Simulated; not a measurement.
Relaxation of the outer planes of the (111) surface of fcc Cu in its 1x1 cell, outermost plane spacing 2.10 Å in the ideal cut.

Computed with PBE (plane waves to 420 eV, PAW).

Set-up: 4 atoms, 6.3 Å thick at the start (thin: gaps and levels are the slab's own); mesh 17x17x1; 0.1 eV smearing; dipole correction on; all atoms relaxed; symmetry of the start imposed; no spin, no spin-orbit, no U.

```csv
plane,atoms,bulk spacing to the next (Å),relaxed spacing (Å),change (%),rumpling (Å)
1,Cu,2.096,(withheld),(withheld),0.00
```

Question: What belongs in the gaps?

Answer: 
- 1, relaxed spacing (Å): 2.076
- 1, change (%): -1.0
